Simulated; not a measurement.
InP (R3m), r2SCAN with spin-orbit coupling, rigid bands: Condition of this run: biaxial stress in (111) of -2 GPa (compression positive) (the target of the relaxation). band gap 0.88 eV, N_c = 5.34e17 cm⁻³ and N_v = 9.72e18 cm⁻³ at 300 K, conductivity masses of 0.0816 mₑ (electrons) and 0.351 mₑ (holes). Take k_BT = 0.02585 eV.

A film of it is 8 nm thick. Estimate the confinement energies in an infinite well.

ħ²π²/(2m t²) = 0.376 eV·nm²/(m/mₑ × t²) gives 72.0 meV for electrons and 16.7 meV for holes, so the gap would widen to about 0.97 eV. Finite barriers and nonparabolic bands lower this. The masses are averages over directions, though: under this stress holes are much lighter along [111] than in the (111) plane, so in a (111) film their level lies well above this estimate.

Find the intrinsic carrier density and the intrinsic Fermi level.

n_i = √(N_c N_v) exp(−E_g/2k_BT) = 2.28e18 × exp(−17.02) = 9.2e10 cm⁻³. The level lies (k_BT/2) ln(N_v/N_c) = 38 meV from mid-gap (positive towards the conduction band). Each 0.1 eV added to the gap lowers n_i by a factor of 6.9.

What thermal injection velocity √(2k_BT/πm) limits a ballistic channel?

1.88e7 cm/s for electrons and 9.08e6 cm/s for holes, a ratio of √(m_h/m_e) = 2.07, for dilute carriers and direction-averaged masses. Holes moving in the (111) plane are heavier and slower than this.

Rigid, parabolic bands with the computed gap, which r2SCAN puts too low for InP, so that n_i comes out far too high; masses take one relaxation time for all states. Geometry: cell and atoms relaxed with PBEsol.
